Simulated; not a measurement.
**Input and output of a self-consistent single point for a (001) slab of WSi2 (cut from a parent of space group no. 139; 12 atoms in the cell)**

Computed with PBE, PAW files (plane waves).

This input was run:

Input:
```yaml
crystal:
  lattice:
    - [3.177900, 0.000000, 0.000000]
    - [0.000000, 3.177900, 0.000000]
    - [0.000000, 0.000000, 30.368000]
  atoms:
    - { symbol: Si, position: [0.500000, 0.500000, 0.263435] }
    - { symbol: Si, position: [0.000000, 0.000000, 0.307268] }
    - { symbol: Si, position: [0.000000, 0.000000, 0.392354] }
    - { symbol: Si, position: [0.500000, 0.500000, 0.436186] }
    - { symbol: Si, position: [0.500000, 0.500000, 0.521272] }
    - { symbol: Si, position: [0.000000, 0.000000, 0.565105] }
    - { symbol: Si, position: [0.000000, 0.000000, 0.650191] }
    - { symbol: Si, position: [0.500000, 0.500000, 0.694023] }
    - { symbol: W, position: [0.000000, 0.000000, 0.478728] }
    - { symbol: W, position: [0.500000, 0.500000, 0.349809] }
    - { symbol: W, position: [0.000000, 0.000000, 0.736565] }
    - { symbol: W, position: [0.500000, 0.500000, 0.607646] }
kpoints:
  mp_grid: { grid: [7, 7, 1] }
hamiltonian:
  xc: pbe
  pseudopotentials: { paw: { folder: ./paw }, kind: paw }
efield:
  axis: 3
  dipole_correction: true
scf:
  occupations: { method: methfessel_paxton, width: 0.272 eV }
output:
  forces: true
  eigenvalues: true
```

Output (repeated stretches shortened):

```
WARN basis.ecutwfc = 420 eV, the default
WARN dft: RAYON_NUM_THREADS=1 ignored (pool sized by the plan → 1); use --threads N
Pseudopotentials: kind: paw
Pseudopotential: Si, paw, valence charge 4
Pseudopotential: W, paw, valence charge 14
Crystal: 12 atoms, lattice volume = 306.688 Å³
Basis set: ecut = 420 eV, 6037 PW (Γ), exchange–correlation on 48×48×432 points (8 copies of the dense FFT grid, shifted against one another)
Bands: 56, of which v1, the nominal top of the filled ones, is band 44 counted from 1 (43 counted from 0)
Symmetry: 8 space group operations
Space group: P4mm (ITA 99), of the structure as read, at distance tolerance 6.7e-5 Å
k-points: 10 of 49
Initial density: superposition of atomic densities (neutral atoms: chi_scale 0, normalization atom)
Initial wavefunctions: pseudopotential atomic-orbital guess
Eigensolver: davidson
Functional: x = pbe(κ = 0.804, μ = 0.2195149727645171), c = pbe(β = 0.06672455060314922)
SCF iter   1: F=—  HF=-46632.303384 eV  |F-HF|=—  |Δ(HF+E_count)|=         —  Δρ=3.77e-2  dr2=4.59e1  ethr=3.10e-3  p=0.000 e·Å  D=1.44e-7 V/Å  ΔV_dip=-0.00 eV  dr2_dipole=1.36e1  V_vac-E_F(+/−)=7.15/7.15 eV  ⟨swp⟩=9.4  Hψ=3309  notcnv=0
all-band conjugate gradients solve this SCF's bands
efield: sawtooth ramp at fractional position 0.9500 (placed from the atoms, in the widest stretch of the axis that holds none …
preconditioner: auto → LDOS
SCF iter   2: F=—  HF=-46630.860975 eV  |F-HF|=—  |Δ(HF+E_count)|=    1.44e0  S|Δr|=    0.00e0  Δρ=2.61e-2  dr2=3.47e1  ethr=3.10e-3  p=0.054 e·Å  D=3.20e-2 V/Å  ΔV_dip=-0.97 eV  dr2_dipole=1.02e1  V_vac-E_F(+/−)=2.54/3.52 eV  ⟨swp⟩=6.8  Hψ=1595  [...]
SCF iter   3: F=—  HF=-46629.559969 eV  |F-HF|=—  |Δ(HF+E_count)|=    1.30e0  S|Δr|=    0.00e0  Δρ=7.16e-3  dr2=2.91e0  ethr=3.10e-3  p=0.027 e·Å  D=1.60e-2 V/Å  ΔV_dip=-0.49 eV  dr2_dipole=1.07e0  V_vac-E_F(+/−)=4.87/5.36 eV  ⟨swp⟩=4.2  Hψ=1280  [...]
SCF iter   4: F=—  HF=-46629.480519 eV  |F-HF|=—  |Δ(HF+E_count)|=   7.95e-2  S|Δr|=    0.00e0  Δρ=2.30e-3  dr2=2.49e-1  ethr=3.10e-3  p=0.044 e·Å  D=2.59e-2 V/Å  ΔV_dip=-0.79 eV  dr2_dipole=2.59e-3  V_vac-E_F(+/−)=4.56/5.34 eV  ⟨swp⟩=1.1  Hψ=638  [...]
SCF iter   5: F=—  HF=-46629.460192 eV  |F-HF|=—  |Δ(HF+E_count)|=   2.03e-2  S|Δr|=    0.00e0  Δρ=9.75e-4  dr2=2.74e-2  ethr=2.83e-4  p=0.043 e·Å  D=2.55e-2 V/Å  ΔV_dip=-0.77 eV  dr2_dipole=2.22e-2  V_vac-E_F(+/−)=4.44/5.21 eV  ⟨swp⟩=2.0  Hψ=764  [...]
SCF iter   6: F=—  HF=-46629.459933 eV  |F-HF|=—  |Δ(HF+E_count)|=   2.59e-4  S|Δr|=    0.00e0  Δρ=5.42e-4  dr2=8.02e-3  ethr=3.12e-5  p=0.042 e·Å  D=2.46e-2 V/Å  ΔV_dip=-0.75 eV  dr2_dipole=7.17e-3  V_vac-E_F(+/−)=4.44/5.18 eV  ⟨swp⟩=2.0  Hψ=694  [...]
SCF iter   7: F=—  HF=-46629.460043 eV  |F-HF|=—  |Δ(HF+E_count)|=   1.10e-4  S|Δr|=    0.00e0  Δρ=1.62e-4  dr2=2.86e-4  ethr=9.11e-6  p=0.041 e·Å  D=2.44e-2 V/Å  ΔV_dip=-0.74 eV  dr2_dipole=6.96e-6  V_vac-E_F(+/−)=4.44/5.18 eV  ⟨swp⟩=1.7  Hψ=548  [...]
SCF iter   8: F=—  HF=-46629.460142 eV  |F-HF|=—  |Δ(HF+E_count)|=   9.95e-5  S|Δr|=    0.00e0  Δρ=7.38e-5  dr2=4.30e-5  ethr=3.25e-7  p=0.041 e·Å  D=2.44e-2 V/Å  ΔV_dip=-0.74 eV  dr2_dipole=3.63e-6  V_vac-E_F(+/−)=4.44/5.18 eV  ⟨swp⟩=2.8  Hψ=940  [...]
SCF iter   9: F=—  HF=-46629.460410 eV  |F-HF|=—  |Δ(HF+E_count)|=   2.68e-4  S|Δr|=    0.00e0  Δρ=2.75e-5  dr2=9.65e-6  ethr=4.89e-8  p=0.042 e·Å  D=2.46e-2 V/Å  ΔV_dip=-0.75 eV  dr2_dipole=9.40e-7  V_vac-E_F(+/−)=4.44/5.19 eV  ⟨swp⟩=3.1  Hψ=1038  [...]
SCF iter  10: F=—  HF=-46629.460410 eV  |F-HF|=—  |Δ(HF+E_count)|=   2.57e-7  S|Δr|=    0.00e0  Δρ=1.02e-5  dr2=1.40e-6  ethr=1.10e-8  p=0.042 e·Å  D=2.46e-2 V/Å  ΔV_dip=-0.75 eV  dr2_dipole=8.52e-7  V_vac-E_F(+/−)=4.44/5.19 eV  ⟨swp⟩=2.2  Hψ=804  [...]
SCF iter  11: F=-46629.460410 eV  HF=-46629.460410 eV  |F-HF|=7.36e-8  |Δ(HF+E_count)|=   2.53e-7  S|Δr|=    0.00e0  Δρ=4.29e-6  dr2=9.92e-8  ethr=1.14e-10  p=0.042 e·Å  D=2.46e-2 V/Å  ΔV_dip=-0.75 eV  dr2_dipole=5.35e-10  V_vac-E_F(+/−)=4.44/5.19 [...]
SCF 1 converged in 11 iterations: F = -46629.460410 eV  dr2 = 9.92e-8
SCF converged after 11 iterations
Stability not checked (fill_not_monotonic)
Free energy (F): -46629.460410 eV
Harris-Foulkes:  -46629.460410 eV  (|F-HF|=7.36e-8)
Internal energy: -46629.440165 eV  (E = F + TS)
E sigma→0 (E₀):  -46629.455349 eV
Entropy (-TS):   -0.020246 eV (-1.687 meV/atom)
Fermi energy:    6.397523 eV
Dipole field:    D = 0.024616 V/Å  (p = 0.041721 e·Å, saw-weighted, corrected)
Work function:   Φ+ = 4.4387 eV   Φ− = 5.1863 eV
Levels:          The Fermi level and band energies are counted from a zero that moves with the ramp; work functions are not
--- Per-component energies (eV) ---
  E_band       = -1196.868414
  E_kinetic    = 2043.581263
  E_local      = -86021.043584  (includes V_loc(G=0)·N_el)
  E_nonlocal   = 75.737730
  E_hartree    = 42345.738683
  E_xc         = -1534.993204
  E_vxc        = -1324.615865  (∫ρ·V_xc dr)
  E_paw        = -38402.725122  (= ΣΔE_a)
  E_vpaw       = -660.645882  (= ΣTr[D̂ρ^β])
  E_aug_tail   = 0.000852  (compensation charges beyond the density's cutoff)
  E_efield     = 0.000514  (sawtooth field / dipole correction)
  E_vefield    = -1.298072  (∫n·V_field dr)
  E_ewald      = 34864.262704
  E_smearing   = -0.020246  (= −TS)
  E_closure    = 0.000000  (closes the sum)
  Σ components = -46629.460410   (vs F -46629.460410, Δ=0.00e0)
--- Forces (eV/Å), atoms counted from 1 ---
  atom   1  Si    -0.00000000    -0.00000000    -0.28147038
  atom   2  Si    -0.00000000    -0.00000000    -0.72163524
  atom   3  Si     0.00000000     0.00000000     0.22935283
  atom   4  Si    -0.00000000     0.00000000    -0.19764558
  atom   5  Si     0.00000000    -0.00000000     0.21124899
  atom   6  Si    -0.00000000    -0.00000000    -0.24539440
  atom   7  Si     0.00000000     0.00000000     0.96406713
  atom   8  Si     0.00000000     0.00000000     1.11432683
  atom   9  W      0.00000000     0.00000000     0.13726696
  atom  10  W      0.00000000     0.00000000     0.30256093
  atom  11  W     -0.00000000     0.00000000    -1.35763674
  atom  12  W     -0.00000000     0.00000000    -0.15507270
  max |Σ_I F_I| component: 3.14e-5 eV/Å
--- Band table (eV; the first three rows and the last of 10) ---
  k-point 0: bands = ["-67.4485", "-67.1462", "-67.1439", "-67.0573", "-31.8017", "-31.4923", "-31.4923", "-31.4544", "-31.4396", "-31.4052", "-31.4052", "-31.3960", "-31.3960", "-31.3428", "-31.3207", "-31.3207", "-7.4384", "-6.9079", "-6.1317", [...]
  k-point 1: bands = ["-67.4470", "-67.1445", "-67.1422", "-67.0556", "-31.7975", "-31.5331", "-31.4887", "-31.4527", "-31.4485", "-31.4433", "-31.4343", "-31.4007", "-31.3915", "-31.3679", "-31.3373", "-31.3162", "-7.1021", "-6.5823", "-5.8300", [...]
  k-point 2: bands = ["-67.4435", "-67.1407", "-67.1384", "-67.0518", "-31.7880", "-31.6239", "-31.5573", "-31.5480", "-31.4807", "-31.4727", "-31.4355", "-31.4228", "-31.3906", "-31.3815", "-31.3251", "-31.3062", "-6.1329", "-5.6489", "-4.9763", [...]
  k-point 9: bands = ["-67.4332", "-67.1293", "-67.1270", "-67.0404", "-31.7603", "-31.6717", "-31.6710", "-31.6072", "-31.6059", "-31.5978", "-31.5965", "-31.5225", "-31.5212", "-31.4000", "-31.3886", "-31.2903", "-3.1809", "-2.9738", "-2.8253", [...]
```

The run converged in 11 iterations.

The starting cell has typed, rounded lattice constants, without a prior relaxation at this level. The slab is cut from that crystal, and its faces are unrelaxed. Its lattice was rescaled in the plane by a random factor within 2.5 % of one. Spin-orbit coupling is off. Spin polarisation is off. Forces in this geometry exceed 1 eV/Å.
